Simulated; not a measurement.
Cs2AgBiF6: uniaxial strain ε_zz = +2.37 %

Base system: Cs2AgBiF6 (space group Fm-3m, No. 225; a = 9.359 Å; a cell from a computed database, its experimental status unchecked). Axes: x, y, z lie along the cube axes.

Modification: uniaxial strain ε_zz = +2.37 %, all other strain components held at zero, atoms relaxed at fixed cell.

Method: r2SCAN, PAW, 500 eV (without spin-orbit coupling). Γ-centred 6×6×6 mesh, Fermi–Dirac width 0.05 eV.

The shortest interatomic distance rises by 0.005 Å, from 2.257 Å to 2.262 Å and the energy increases by 2.1 meV/atom. The pressure (mean of the normal stresses, compression positive) goes from zero to -8.9 kbar and the band gap shrinks by 0.03 eV, from 3.19 eV to 3.16 eV. The gap character comes out as indirect, X → N and the electron mass goes from 1.5 mₑ along k, 0.58 mₑ across (at L) to 1.4 mₑ along k, 0.59 mₑ across (at N, which is L in the cubic cell). The hole mass changes from 0.45 mₑ along k, 1.4 mₑ across (at X) to 0.47 mₑ along x, 1.0 mₑ along y, 2.2 mₑ along z (at X) and the stress (xx, yy, zz, yz, xz, xy; compression positive) amounts to (-0.68, -0.68, -1.31, 0.00, 0.00, 0.00) GPa.

With Bi present, leaving out spin-orbit coupling can change the band edges. Masses are band curvatures over ±0.01 Å⁻¹ around the edge. Along k means along the line from Γ to the band edge. Stability against distortions was not tested. Labels are those of the standard path for the cell's own space group.
